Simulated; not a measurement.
Start from ZrN in the rock salt structure (space group Fm-3m, No. 225; a = 4.586 Å).

Calculations: r2SCAN (PAW; 500 eV plane waves; no SOC).

Base values:

```
Quantity              Result
-------------------  -------
Lattice parameter a  4.586 Å
```

Perturbation: cell and atoms relaxed at a pressure of 45 GPa.

Question: What does the calculation give for the lattice parameter a after the change?

Answer: The lattice parameter a falls by 0.195 Å, from 4.586 Å to 4.391 Å.

Load acts through the strain it causes; cell and atoms are relaxed under it. No phonon test of stability was made. Competing high-pressure phases were not computed. All final runs are without spin polarisation. An odd electron count without spin: ZrN.
